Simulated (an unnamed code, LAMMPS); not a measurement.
## Crystalline Si, 1728 atoms, one frame of classical dynamics at 1600 K, cell scaled from the potential's lattice parameter to the PBE one and held

Cell 32.82 × 32.82 × 32.82 Å, Si1728, 1728 atoms. Prepared with modified Tersoff potential of Kumagai et al. (Si.tersoff.mod) run with LAMMPS: 30 ps at 1600 K at fixed volume, last frame. 

Level of theory: PBE, support functions at accuracy medium on the grid of 420 eV (PAW; the unnamed code).

Basis: localised support functions (accuracy medium) on a full density matrix. k-points: zone centre alone; occupations: Fermi-Dirac, 0.14 eV; spin polarisation not allowed. Scalar-relativistic, no spin-orbit coupling.

- energy of this one frame (with the electrons' smearing term) over the static perfect crystal, per atom: 0.193 eV/atom
- electronic character of the cell: no gap resolved at this smearing
- coordination (neighbours within 2.726 Å): 4.1 % 3-fold, 95.9 % 4-fold
- Si-Si bonds, mean ± spread: 2.386 ± 0.114 Å
- bond angles, mean ± spread: 109.1° ± 8.0°
- pressure (static part): 0.48 GPa
- cost of the final run: roughly 4 core-hours, 15 SCF iterations, 34 GiB
